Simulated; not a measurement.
Terminations of the (0001) surface of hcp Ru, measured from the surface 'clean 1x1'. Atoms come from or go to: Ag: fcc Ag, Al: fcc Al, Co: hcp Co, ferromagnetic, Ge: germanium, In: tetragonal indium, Ni: fcc Ni, ferromagnetic, Os: hcp Os, Pd: fcc Pd, Ru: hcp Ru, Sn: beta tin, Zn: hcp Zn. ΔE is the energy of forming the row's surface from that one (negative: more stable at these reservoirs); the vacuum level's shift is aligned on the shared bottom. No zero-point or thermal terms. These are constructed structures in small cells; real faces may alloy, dewet or reconstruct in larger ones, and not all known structures of the face are among them. Slabs of about 11 Å, Fermi-Dirac smearing of 0.1 eV. Bottom of the slabs: a bare face, its two planes held. Relaxed from the named starts with such symmetry as they have, on meshes of like density; energies extrapolated to zero smearing; spin only where a row says so; no spin-orbit coupling, no U. Brackets mark spin-polarised runs, whose order is one that fits the cell. A dash marks a value that is undefined for that row (no clear gap, or no work function of a gapped slab) or was not read reliably on its mesh.

Method: PBE (plane waves to 420 eV, PAW).

```csv
surface,atoms added per 1x1,ΔE per 1x1 (eV),shift of the vacuum level (eV),work function (eV)
a pseudomorphic layer of In in the other hollow,+1 In,0.13,-1.30,3.70
a pseudomorphic layer of Zn in the host's stacking,+1 Zn,-0.73,-0.48,4.51
a pseudomorphic layer of Ag in the host's stacking,+1 Ag,___,-0.39,4.60
"a layer of Ni in place of the second plane [spin start, no net moment]","+1 Ni, -1 Ru",0.49,0.31,5.30
"(√3x√3)R30° layer of Sn, one a cell, on the site that continues the host's stacking",+0.333 Sn,-0.37,-0.54,4.44
a pseudomorphic layer of Os in the host's stacking,+1 Os,0.12,0.37,5.34
a pseudomorphic layer of Pd in the other hollow,+1 Pd,___,-0.14,4.86
one row in 2 of the top plane missing,-0.5 Ru,___,-1.02,3.94
"a layer of Co in place of the second plane [spin, 1.8 μB a cell]","+1 Co, -1 Ru",___,0.11,5.09
a pseudomorphic layer of Ge in the host's stacking,+1 Ge,-0.62,-0.44,4.56
a layer of Sn in place of the third plane,"-1 Ru, +1 Sn",2.01,-0.04,5.02
"(√3x√3)R30° surface alloy, Al on one Ru site of the top plane","+0.333 Al, -0.333 Ru",-0.54,-0.16,4.81
```

Q: What belongs in the gaps?

A: 
- a pseudomorphic layer of Ag in the host's stacking, ΔE per 1x1 (eV): -0.24
- a pseudomorphic layer of Pd in the other hollow, ΔE per 1x1 (eV): -0.49
- one row in 2 of the top plane missing, ΔE per 1x1 (eV): 0.56
- a layer of Co in place of the second plane [spin, 1.8 μB a cell], ΔE per 1x1 (eV): 0.39
